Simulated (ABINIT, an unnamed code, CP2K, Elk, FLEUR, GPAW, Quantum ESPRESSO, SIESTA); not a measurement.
**Code comparison for PtS2 (P-3m1, 3 atoms in the cell)**

Self-consistent single point, at a second geometry (lattice scaled by 0.98). First geometry:

```
PtS2
1.0
    3.50474     0.00000     0.00000
   -1.75237     3.03519     0.00000
    0.00000     0.00000     5.52767
Pt S
1 2
Cartesian
  0.00000   0.00000   0.00000
  1.75237   1.01173   4.30970
  0.00000   2.02346   1.21797
```

Shared settings, as the unnamed code writes them: kpoints.mp_grid.grid = 6 6 3; scf.occupations.method = fermi_dirac; scf.occupations.width = 0.05 eV. Potentials and cutoffs stand in the table.

```csv
code,model,ΔF from the first geometry (meV/atom),pressure (GPa),largest force (eV/Å),gap on the mesh (eV),cutoff
FLEUR,"PBE, all-electron FLAPW (FLEUR), scalar-relativistic valence",93.2,–,1.629,1.441,Kmax 4 1/bohr
Elk,"PBE, all-electron FP-LAPW, Elk's shipped species files, APW+lo basis with extra local orbitals",91.5,–,–,1.441,rgkmax 8
Quantum ESPRESSO,"PBE, PSlibrary ultrasoft (PBE) pseudopotentials",101.5,19.96,1.821,1.444,45 Ry
GPAW,"PBE, GPAW PAW datasets PBE (gpaw-data 1.0.1)",92.2,18.35,1.656,1.422,550 eV
CP2K,"PBE, GPW, DZVP-MOLOPT-SR-GTH basis, GTH-PBE potentials (GTH_POTENTIALS)",93.6,18.79,1.839,1.453,grid 500 Ry
ABINIT,"PBE, PAW (JTH v2.0 PBE PAW)",97.5,19.22,1.748,1.406,21 Ha
unnamed code,"PBE, default PAW files",90.9,18.23,1.617,1.438,default
SIESTA,"GGA PBE, numerical atomic orbitals DZP, PseudoDojo PBE standard norm-conserving potentials (rewritten from UPF to PSML)",102.6,20.29,2.147,1.386,grid 350 Ry
```

A dash marks a value that a program does not give, or that is left out as unsure.

Gaps are read on the mesh.

On the unnamed code's run: spin-orbit coupling is off.

The spread over the programs that give each value: ΔF from the first geometry within 11.7 meV/atom; pressure within 2.06 GPa; largest force within 0.530 eV/Å; gap on the mesh within 0.067 eV.

CP2K and SIESTA use small atom-centred bases, whose incompleteness enters pressures, forces and empty levels differently from a plane-wave cutoff. FLEUR and Elk treat all electrons, but the usual bases taken here (sphere radii, linearisation, local orbitals, empty states) were not tested for convergence, so the values are no reference for the others. The unnamed code's pressure is given at a fixed set of plane waves, as the other plane-wave codes print theirs; with its correction for the finite basis it is 18.26 GPa. In the pressure, Quantum ESPRESSO (by 1.18) and SIESTA (by 1.50) lie more than 1 GPa from the median of the plane-wave programs. In the force vectors, Quantum ESPRESSO (by 0.119), CP2K (by 0.137), the unnamed code (by 0.085) and SIESTA (by 0.445) lie more than 0.08 eV/Å from the median of the plane-wave programs.

The starting cell comes from a database of computed structures (which also holds hypothetical and non-ambient phases and stackings), without a prior relaxation at this level. Its lattice was rescaled by a random factor within 2.5 % of one. For this run, on top of that: lattice scaled by 0.98.

Keys are those of the unnamed code.
